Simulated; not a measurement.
Adsorption energy and surface dipole of N on the 1x1 (0001) surface of hexagonal WC (cut with top plane W), one in a 2x1 cell, started at the site 'over C at depth 1.4 Å', worked from the runs' numbers; total energies count from the potentials' own zero.

Host crystal: hexagonal WC, a metal or without a clear band gap (PBE).

The numbers are results of PBE (plane waves to 420 eV, PAW), not measurements.

Model: 15-atom slab, 8.4 Å thick at the start under the adsorbate (thin: gaps and levels are the slab's own), 6x12x1 mesh, Fermi-Dirac 0.1 eV, dipole correction, 6 atoms held, the rest relaxed; held to the start's symmetry, so lower structures may exist; no spin, no spin-orbit, no U, no dispersion correction. At the end it is bonded to 3 W. In PBE it is, or lies within 0.03 eV of, the lowest of the starts that converged.

```json
[
 {"quantity": "slab with the adsorbate", "value": "-84965.528 eV"},
 {"quantity": "clean slab, same cell and mesh", "value": "-84579.817 eV"},
 {"quantity": "reference, ½ N2(g)", "value": "-384.013 eV"},
 {"quantity": "area of the cell", "value": "14.79 Å²"},
 {"quantity": "change of the step from the bottom to the top vacuum level", "value": "1.010 eV"}
]
```

Q: What is the adsorption energy against this reference?

A: E(slab + adsorbate) − E(slab) − E(reference) = -1.70 eV, so in this state the adsorbate is more stable than in the reference, at a coverage of 6.76 a nm².

Q: What dipole does adsorption add to the slab along the outward normal (Helmholtz relation, ε₀ = 0.005526 e/(V·Å))?

A: p = −ε₀·A·ΔV = -0.083 e·Å = -0.40 D; its negative end points to the vacuum, which raises the vacuum level.
